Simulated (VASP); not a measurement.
# BP: stress against strain

BP (zinc blende, F-43m, 11.312 Å³/atom and stress up to 0.02 GPa in the relaxed cell, cube axes along x, y and z) under a strain ε along a cube axis (axis z), the other axes held. LDA in VASP (plane waves, PAW), 600 eV, 12×12×12 Γ-centred mesh, Gaussian smearing 0.05 eV; ions are relaxed, or left where forces stay under 0.02 eV/Å, within the symmetry of each cell. Stress is positive for a compressed cell.

Here s stands for strain and y for stress zz.

```csv
strain (%),stress zz (GPa)
-3.00,?
-1.50,5.45
-1.00,3.61
-0.50,1.79
0.00,-0.02
0.50,-1.80
1.00,-3.56
1.50,-5.31
```

**Question.** Fit y against s with a straight line, and predict the withheld value at s = -3.00.

**Answer.** Means: s 0, y 0.023. About the means, the sum of products is -25.105 and the sum of squares of s is 7.0000; the slope is their ratio. Least squares gives y = 0.023 - 3.5864·s. Residuals (row less fit): 0.047, 0.001, -0.026, -0.043, -0.030, 0.003, 0.047; standard error 0.040 (degrees of freedom: 5). The slope gives the elastic constant C11 = 359 ± 1 GPa (± standard error of the fit, which holds the terms cut off). At the withheld row, y = 0.023 - 3.5864 × (-3.0) = 10.782 GPa. The calculation gives 11.07 GPa, 0.288 GPa above the prediction (1.8 % of the range of y in the table). The row lies outside the fitted rows, so this is an extrapolation. From the scatter of the fitted rows alone, a prediction at this place has a standard error of 0.062 GPa, so the miss is 4.6 times that.

A polynomial of degree 2 through the 12 other runs of the series gives 11.08 there, so most of the miss is curvature that the fit leaves out. Rows are the converged runs of the series near zero and its far end, less any whose ions stayed unrelaxed beside relaxed ones; series whose fitted rows scatter by over a few per cent of the range, as at a crossing or softening among them, aren't shown in this form. Most that stay on the fit to the last digits aren't either.
